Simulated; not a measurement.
**Effective masses and thermopower of GaP under load (space group P6_3mc)**

Consider the following.

```
CELL_PARAMETERS angstrom
      3.81222     0.00000     0.00000
     -1.90611     3.30148     0.00000
      0.00000     0.00000     6.28602
ATOMIC_POSITIONS crystal
  Ga 0.33333 0.66667 0.00062
  Ga 0.66667 0.33333 0.50062
  P  0.33333 0.66667 0.37438
  P  0.66667 0.33333 0.87438
```

The numbers are results of r2SCAN with spin-orbit coupling, rigid bands (plane waves, PAW), not measurements. Condition of this run: hydrostatic pressure of 1.4 GPa (compression positive) (the target of the relaxation). Geometry: cell and atoms relaxed with PBEsol, then loaded as said.

```json
{
  "band_gap": "1.73 eV",
  "electron conductivity mass (300 K, dilute)": "0.28 (x), 0.28 (y), 0.50 (z) mₑ",
  "hole conductivity mass (300 K, dilute)": "0.57 (x), 0.57 (y), 0.89 (z) mₑ",
  "effective density of states N_c (300 K)": "7.6e19 cm⁻³",
  "effective density of states N_v (300 K)": "1.2e19 cm⁻³",
  "density_of_states_mass_electrons": "2.1 mₑ",
  "density_of_states_mass_holes": "0.63 mₑ",
  "Seebeck coefficient, n-type 1e19 cm⁻³, 300 K": "-426 μV/K",
  "best n-type power factor at 300 K for τ = 10 fs (best axis; densities from 1e16 to 1e21 cm⁻³ tried, whether or not they can be reached)": "70 μW/(cm·K²) at 3e20 cm⁻³",
  "Seebeck coefficient, p-type 1e19 cm⁻³, 300 K": "280 μV/K",
  "best p-type power factor at 300 K for τ = 10 fs (best axis; densities from 1e16 to 1e21 cm⁻³ tried, whether or not they can be reached)": "7.0 μW/(cm·K²) at 1e20 cm⁻³"
}
```

Rigid bands; masses and Seebeck coefficients take one relaxation time τ for all states and one kind of carrier; polarons and phonon drag are left out. Geometry: cell and atoms relaxed with PBEsol.

GaP under load (space group P6_3mc) is not the form stable at room temperature and pressure; it is a metastable, high-pressure, high- or low-temperature or hypothetical form.
